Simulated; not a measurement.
**How far PBE and r2SCAN part for AlCo, biaxial strain +4.01 %, plane normal [111], relaxed out of plane**

Consider AlCo in the CsCl type structure (space group Pm-3m, No. 221; a = 2.8528 Å; not spin-polarised; relaxed with 0.1 eV smearing). Axes: x, y, z lie along the cube axes.

(Cell as relaxed with PBE.)

Levels (PAW): PBE (420 eV, spin-orbit coupling left out); r2SCAN (500 eV, without spin-orbit coupling).

Each level relaxes its own structure.

```csv
base,PBE,r2SCAN
volume per atom,11.61 Å³,11.27 Å³
lattice parameter a,2.853 Å,2.825 Å
band gap,zero,zero
largest site moment,0.00 μB,0.17 μB
```

Now apply this change: biaxial strain +4.01 %, plane normal [111], relaxed out of plane (Cartesian); in-plane vectors clamped, the third vector and the atoms free.

```tsv
quantity	PBE	r2SCAN
energy relative to the base (free energy F)	+44 meV/atom	+47 meV/atom
pressure (mean of the normal stresses, compression positive)	-9.3 GPa	-10.3 GPa
out-of-plane strain	-1.51 %	-1.36 %
shortest interatomic distance	2.433 Å	2.413 Å
```

PBE's energy relative to the base lies 3.5 meV/atom below r2SCAN's; PBE's pressure lies 1.0 GPa above r2SCAN's; PBE's out-of-plane strain lies 0.156 % below r2SCAN's; PBE's shortest interatomic distance lies 0.020 Å above r2SCAN's (0.8 %). Neither level is exact; r2SCAN is the comparison here, not a measurement.

Other magnetic orders, which the real material may have, were not ruled out. Whether these cells are dynamically stable was not tested. Starting moments died away, wholly or in part, for the base; another magnetic solution may exist. Spin-polarised in the final run: r2SCAN biaxial strain +4.01 %, plane normal [111], relaxed out of plane and r2SCAN base; the other runs are not.
